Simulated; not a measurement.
Take HfN in the rock salt structure (space group Fm-3m, No. 225; a = 4.548 Å; relaxed with 0.1 eV smearing) as the base. Axes: x, y, z lie along the cube axes.

(Cell as relaxed with PBE.)

Levels (PAW): PBE (420 eV, no spin-orbit coupling); PBEsol (420 eV, without spin-orbit coupling).

Each level relaxes its own structure.

| base | PBE | PBEsol |
|---|---|---|
| volume per atom | 11.76 Å³ | 11.40 Å³ |
| lattice parameter a | 4.548 Å | 4.502 Å |
| band gap | zero | zero |

Modification: biaxial strain −0.89 %, plane normal [110], relaxed out of plane (Cartesian); in-plane vectors clamped, the third vector and the atoms free.

```csv
quantity,PBE,PBEsol
mean in-plane stress (compression positive),+4.6 GPa,+5.0 GPa
out-of-plane strain,+0.66 %,+0.65 %
```

PBE's in-plane stress lies 0.4 GPa below PBEsol's. Neither level is exact; PBEsol is the comparison here, not a measurement.

Whether these cells are dynamically stable was not tested. The final runs are not spin-polarised. An odd electron count without spin: HfN.
